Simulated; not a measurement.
wurtzite ZnS, (0001) cell, strained to ZnS -3.0% (ZnS held in this type, which need not be the stable form; held in plane at the lattice of ZnS strained by -3 %): strain -3.00 and -3.00 % in plane, +1.79 % along the normal after relaxing.

```
CELL_PARAMETERS angstrom
      3.72957     0.00000     0.00000
     -1.86479     3.22991     0.00000
      0.00000     0.00000     6.41721
ATOMIC_POSITIONS crystal
  Zn 0.33333 0.66667 0.00524
  S  0.33333 0.66667 0.37076
  Zn 0.66667 0.33333 0.50524
  S  0.66667 0.33333 0.87076
```

Values marked by level come from PBE (plane waves to 420 eV, PAW); r2SCAN (plane waves to 500 eV, PAW); PBE with spin-orbit coupling (plane waves to 420 eV, PAW); HSE06 (plane waves to 420 eV, PAW); HSE06 with spin-orbit coupling (plane waves to 420 eV, PAW). Geometries and values that name no level are of the first. Values not marked SOC have no spin–orbit coupling; PBE gaps are too small against experiment. Its k-point mesh 12×12×5, Fermi–Dirac width 0.01 eV. HSE06 ran on meshes of its own (6×6×3); its edges and gaps are taken over the mesh and over extra points off it, mostly where PBE has its edges.

All levels ran on one geometry.

| level | mesh | gap (eV) | valence edge over the mean potential (eV) | conduction edge (eV) |
|---|---|---|---|---|
| PBE | 12×12×5 | 2.07 | 2.71 | 4.78 |
| r2SCAN | 12×12×5 | 2.63 | 2.44 | 5.07 |
| HSE06 | 6×6×3 | ? | ? | ? |
| PBE+SOC | 12×12×5 | 2.05 | 2.73 | 4.78 |
| HSE06+SOC | 6×6×3 | ? | ? | ? |

What belongs in the gaps?


- HSE06, gap (eV): 3.29
- HSE06, valence edge over the mean potential (eV): 1.98
- HSE06, conduction edge (eV): 5.27
- HSE06+SOC, gap (eV): 3.26
- HSE06+SOC, valence edge over the mean potential (eV): 2.01
- HSE06+SOC, conduction edge (eV): 5.27
